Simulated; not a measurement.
# Input and output of a self-consistent single point for Ta (Im-3m, 1 atom in the cell) (unnamed code)

Computed with PBE, PAW files (plane waves; the unnamed code).

Input:

Unnamed-code input:
```yaml
crystal:
  lattice:
    - [-1.66254300, 1.66254300, 1.66254300]
    - [1.66254300, -1.66254300, 1.66254300]
    - [1.66254300, 1.66254300, -1.66254300]
  atoms:
    - { symbol: Ta, position: [0.00000000, 0.00000000, 0.00000000] }
basis:
  ecutwfc: 30.9 Ry
kpoints:
  mp_grid:
    grid: [18, 18, 18]
hamiltonian:
  xc: pbe
  pseudopotentials:
    paw: { folder: ./paw }
    kind: paw
scf:
  occupations:
    method: methfessel_paxton
    width: 0.02 Ry
output:
  forces: true
  eigenvalues: true
  stress: true
```

The program printed (abridged):

```
WARN dft: RAYON_NUM_THREADS=1 ignored (pool sized by the plan → 1); use --threads N
Pseudopotentials: kind: paw
Pseudopotential: Ta, paw, valence charge 13
Crystal: 1 atoms, lattice volume = 18.381 Å³
Basis set: ecut = 420.4159175005146 eV, 369 PW (Γ), exchange–correlation on 40×40×40 points (8 copies of the dense FFT grid, shifted against one another)
Bands: 11, of which v1, the nominal top of the filled ones, is band 7 counted from 1 (6 counted from 0)
Symmetry: 48 space group operations
Space group: Im-3m (ITA 229), of the structure as read, at distance tolerance 2.6e-5 Å
k-points: 195 of 5832
Initial density: superposition of atomic densities (chi_scale 0.1, normalization cell)
Initial wavefunctions: pseudopotential atomic-orbital guess
Eigensolver: davidson
Functional: x = pbe(κ = 0.804, μ = 0.2195149727645171), c = pbe(β = 0.06672455060314922)
SCF iter   1: F=—  HF=-9933.350949 eV  |F-HF|=—  |Δ(HF+E_count)|=         —  Δρ=4.18e-2  dr2=3.41e-1  ethr=3.10e-3  ⟨swp⟩=5.0  Hψ=10938  notcnv=0
all-band conjugate gradients solve this SCF's bands
preconditioner: auto → none
SCF iter   2: F=—  HF=-9933.232838 eV  |F-HF|=—  |Δ(HF+E_count)|=   1.18e-1  S|Δr|=    0.00e0  Δρ=1.54e-2  dr2=2.32e-2  ethr=2.63e-3  ⟨swp⟩=2.6  Hψ=4922  notcnv=0  defer=21
SCF iter   3: F=—  HF=-9933.231695 eV  |F-HF|=—  |Δ(HF+E_count)|=   1.14e-3  S|Δr|=    0.00e0  Δρ=4.77e-3  dr2=1.40e-3  ethr=1.78e-4  ⟨swp⟩=2.3  Hψ=2810  notcnv=0  defer=21
SCF iter   4: F=—  HF=-9933.232027 eV  |F-HF|=—  |Δ(HF+E_count)|=   3.32e-4  S|Δr|=    0.00e0  Δρ=1.83e-4  dr2=1.69e-6  ethr=1.08e-5  ⟨swp⟩=1.0  Hψ=2122  notcnv=0  defer=21
SCF iter   5: F=—  HF=-9933.232032 eV  |F-HF|=—  |Δ(HF+E_count)|=   5.02e-6  S|Δr|=    0.00e0  Δρ=2.67e-5  dr2=3.65e-8  ethr=7.69e-10  ⟨swp⟩=7.1  Hψ=10850  notcnv=0
SCF iter   6: F=-9933.232032 eV  HF=-9933.232032 eV  |F-HF|=2.60e-10  |Δ(HF+E_count)|=   8.43e-9  S|Δr|=    0.00e0  Δρ=2.89e-6  dr2=4.54e-10  ethr=2.81e-10  ⟨swp⟩=2.1  Hψ=6479  notcnv=0
SCF 1 converged in 6 iterations: F = -9933.232032 eV  dr2 = 4.54e-10
SCF converged after 6 iterations
Stability not checked (fill_not_monotonic)
Free energy (F): -9933.232032 eV
Harris-Foulkes:  -9933.232032 eV  (|F-HF|=2.60e-10)
Internal energy: -9933.232649 eV  (E = F + TS)
E sigma→0 (E₀):  -9933.232186 eV
Entropy (-TS):   0.000618 eV (0.618 meV/atom)
Fermi energy:    18.075175 eV
--- Per-component energies (eV) ---
  E_band       = -110.813407
  E_kinetic    = 392.701366
  E_local      = -559.002323  (includes V_loc(G=0)·N_el)
  E_nonlocal   = -11.033390
  E_hartree    = 201.419467
  E_xc         = -320.982535
  E_vxc        = -233.284722  (∫ρ·V_xc dr)
  E_paw        = -8304.607292  (= ΣΔE_a)
  E_vpaw       = -103.033505  (= ΣTr[D̂ρ^β])
  E_aug_tail   = 0.000092  (compensation charges beyond the density's cutoff)
  E_ewald      = -1331.728034
  E_smearing   = 0.000618  (= −TS)
  E_closure    = 0.000000  (closes the sum)
  Σ components = -9933.232032   (vs F -9933.232032, Δ=0.00e0)
--- Forces (eV/Å), atoms counted from 1 ---
  atom   1  Ta    -0.00000000    -0.00000000     0.00000000
  max |Σ_I F_I| component: 9.66e-32 eV/Å
--- Stress (GPa, compression-positive) ---
       -1.099053       0.000000      -0.000000
       -0.000000      -1.099053      -0.000000
       -0.000000       0.000000      -1.099053
  P = ⅓ Tr σ = -1.0991 GPa (-10.991 kbar)
  The stress holds the Pulay correction. Without it, at fixed plane waves, as pw.x and ABINIT print it: P = -1.1347 GPa
--- Band table (eV; the first three rows and the last of 195) ---
  k-point 0: bands = ["-49.0609", "-15.0111", "-15.0111", "-15.0111", "10.2434", "18.8131", "18.8131", "18.8131", "22.0187", "22.0187", "32.5806"]
  k-point 1: bands = ["-49.0577", "-15.0471", "-15.0222", "-15.0112", "10.3781", "18.7249", "18.7881", "18.9447", "21.8728", "22.0184", "32.7026"]
  k-point 2: bands = ["-49.0486", "-15.1497", "-15.0542", "-15.0117", "10.7690", "18.4820", "18.6827", "19.3355", "21.5670", "22.0253", "33.0107"]
  k-point 194: bands = ["-48.8760", "-15.7827", "-15.7827", "-15.7827", "14.3912", "14.3912", "24.7610", "24.7610", "24.7610", "26.4916", "26.4916"]
```

The run converged in 6 iterations.

The starting cell comes from a database of computed structures (which also holds hypothetical and non-ambient phases and stackings), without a prior relaxation at this level. Its lattice was rescaled by a random factor within 2.5 % of one. Spin-orbit coupling is off. Spin polarisation is off. The unnamed code's pressure includes its estimate of the finite-basis (Pulay) stress.
